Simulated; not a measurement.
Start of a relaxation of fluorite-type CoSi2 (0 0 1) on monoclinic HfO2 (0 0 1) (film strained to the substrate, started from cuts of the bulks and a machine-learned relaxation; slabs Hf10O24 and Co8Si16, which can lie off the formulas), prepared with a machine-learned potential:

```xyz
58
Lattice="5.2120 0.0000 0.0369 0.0000 5.1615 -0.0099 1.0686 2.1003 26.7254" Properties=species:S:1:pos:R:3 pbc="T T T"
Hf     2.4869     0.6772     2.2672
Hf     5.0300     3.5806     2.6970
O      0.9873     1.8871     2.9867
O      4.3421     2.8277     4.5921
O      3.6633     2.3020     1.9424
O      1.7881     1.5356     0.1864
O      3.9106     5.1670     3.6954
O      1.3842     4.7095     3.9719
O      1.2878     4.3385     1.3841
O      3.9342     4.7307     1.1282
Hf     2.4351     1.5662     7.5075
Hf     2.8704     4.0378     5.3333
Hf     5.0371     4.4611     7.9589
Hf     0.2732     1.1338     4.8514
O      0.9336     2.7407     8.2643
O      4.3229     3.7143     9.8450
O      3.5636     3.2703     7.2223
O      1.7492     2.3100     5.6441
O      3.9271     0.8728     8.9185
O      1.3808     5.5919     9.2615
O      1.3328     5.1376     6.5955
O      4.0014     5.6045     6.2970
Hf     2.4305     2.4901    12.6732
Hf     2.8860     4.9254    10.5806
Hf     5.1028     5.1216    13.4498
Hf     5.4255     1.9962    10.1730
O      1.0856     3.5989    13.5675
O      4.3413     4.1943    15.4884
O      3.6655     4.1094    12.4679
O      1.7055     3.2121    10.8714
O      3.4750     1.3506    14.1434
O      0.9833     1.0703    14.9826
O      1.2022     6.0216    12.0016
O      3.8858     1.3599    11.4798
Co     4.1533     4.9900    20.9337
Co     1.5492     2.3687    20.9024
Co     1.6309     4.9113    17.9181
Co     4.2184     2.4380    18.1172
Co     3.9050     5.3515    27.0787
Co     1.2545     2.2403    26.6886
Co     1.5617     4.9082    23.7437
Co     4.1107     2.3990    23.7760
Si     5.4888     6.2356    19.5508
Si     2.8634     3.6812    19.4959
Si     2.8568     6.2488    19.4155
Si     5.4970     3.7198    19.5398
Si     2.5670     6.5333    15.5334
Si     5.4350     3.6739    16.7547
Si     5.5831     6.3476    16.9081
Si     2.9128     3.4830    16.6782
Si     5.2850     6.1037    25.1010
Si     2.7252     3.5233    25.2007
Si     2.7677     6.2301    25.0716
Si     5.4061     3.6581    25.1088
Si     2.8354     6.2485    22.2821
Si     5.4464     3.6610    22.3338
Si     5.4459     6.2471    22.3415
Si     2.8463     3.6665    22.2485
```

Level of theory: PBE (plane waves to 420 eV, PAW). No spin–orbit coupling; the runs are not spin-polarised. Its k-point mesh 5×5×1, Fermi–Dirac width 0.05 eV.

Held fixed: cell quantities a, b, gamma; free forces relaxed under 0.04 eV/Å.

Question: What does it relax into, and how much energy is released?

Answer: The energy falls by 3.932 eV, and the end has space group P1.

```xyz
58
Lattice="5.2109 -0.0003 0.1157 -0.0009 5.1613 0.0524 1.4784 2.4205 25.9015" Properties=species:S:1:pos:R:3 pbc="T T T"
Hf     2.5152     0.7149     2.1348
Hf     5.0729     3.6458     2.6666
O      1.0763     1.9838     2.9221
O      4.3207     2.8420     4.5425
O      3.7619     2.3361     1.8184
O      2.1290     1.6670     0.0779
O      3.9531     5.2276     3.6703
O      1.4233     4.7576     3.9151
O      1.2435     4.5187     1.3172
O      3.9383     4.7071     1.0529
Hf     2.3973     1.5945     7.4550
Hf     2.8850     4.0835     5.2794
Hf     4.9793     4.5076     7.9737
Hf     0.2963     1.1770     4.7342
O      0.9631     2.8400     8.3011
O      4.1604     3.6691     9.8221
O      3.5808     3.2686     7.1803
O      1.7012     2.3950     5.6331
O      3.8728     0.9072     8.9337
O      1.3212     5.6120     9.1880
O      1.2954     5.1827     6.5456
O      3.9725     5.6485     6.3283
Hf     2.2220     2.4741    12.8130
Hf     2.7643     4.9212    10.5958
Hf     4.8772     5.3743    13.2039
Hf     5.3700     2.0273    10.1723
O      1.2625     4.0061    13.9250
O      4.4858     4.5652    15.1731
O      3.5900     4.0010    12.4651
O      1.4586     3.3373    11.0627
O      3.5168     1.5050    14.1853
O      0.8843     1.4820    14.2104
O      1.1820     6.0525    11.7870
O      3.8260     1.3150    11.5791
Co     4.6515     5.2623    20.1515
Co     2.0509     2.6708    20.0539
Co     2.0248     5.3215    17.1465
Co     4.7476     2.6256    17.2963
Co     4.8005     5.5170    25.9957
Co     1.6865     2.2930    25.5931
Co     2.0421     5.1380    22.9721
Co     4.5410     2.7269    22.9336
Si     5.9951     6.5479    18.8282
Si     3.3828     3.9869    18.7291
Si     3.3650     6.5405    18.7451
Si     5.9781     3.9783    18.7578
Si     3.3602     6.7211    15.9543
Si     6.0975     4.0155    15.7503
Si     6.1532     6.7728    16.0526
Si     3.3243     3.9001    16.2261
Si     5.7996     6.4553    24.1929
Si     3.0912     3.6917    24.4309
Si     3.3078     6.4453    24.3486
Si     5.8378     3.8857    24.4437
Si     3.3076     6.5259    21.5652
Si     5.9272     3.9502    21.5664
Si     5.9293     6.5309    21.6137
Si     3.3163     3.9509    21.4598
```
